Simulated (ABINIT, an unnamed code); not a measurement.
An ABINIT input for a self-consistent single point of ZrC (Cm, 2 atoms in the cell) (DFT, PBE, plane waves, norm-conserving pseudopotentials (PseudoDojo nc-sr-05 PBE standard)):

```
# ZrC, PseudoDojo nc-sr-05 PBE standard
pp_dirpath "./"
pseudos "Zr.upf, C.upf"
acell 3*1.0
rprim
         0.0000000000    4.3631414060    4.3631414060
         4.3631414060    0.0000000000    4.3631414060
         4.3631414060    4.3631414060    0.0000000000
natom 2
ntypat 2
znucl 40 6
typat 1 2
xred
         0.9939440000    0.0043360000    0.9973350000
         0.5060560000    0.4956640000    0.5026650000
ecut 1116 eV
ixc 11
occopt 7
tsmear 0.00734986
nband 13
kptopt 1
ngkpt 10 10 10
nshiftk 1
shiftk 0 0 0
nstep 60
tolvrs 1.0e-11
prtwf 0
prtden 0
```

Question: Translate this input to the unnamed code.

Answer: This is the input that was run; spellings and numerical settings could be chosen otherwise.

Unnamed-code input:
```yaml
crystal:
  lattice:
    - [0.00000000, 2.30887500, 2.30887500]
    - [2.30887500, 0.00000000, 2.30887500]
    - [2.30887500, 2.30887500, 0.00000000]
  atoms:
    - { symbol: Zr, position: [-0.00605600, 0.00433600, -0.00266500] }
    - { symbol: C, position: [0.50605600, 0.49566400, 0.50266500] }
kpoints:
  mp_grid: { grid: [10, 10, 10] }
hamiltonian:
  xc: pbe
  pseudopotentials: { kind: paw }
scf:
  occupations: { method: gaussian, width: 0.2 }
output:
  forces: true
  eigenvalues: true
  stress: true
```

Basis, cutoffs, solver keys and any potentials are the target program's own. This input uses DFT, PBE, plane waves, default PAW files.

The starting cell has typed, rounded lattice constants, without a prior relaxation at this level. Its lattice was rescaled by a random factor within 2.5 % of one. For this run, on top of that: atoms moved at random.
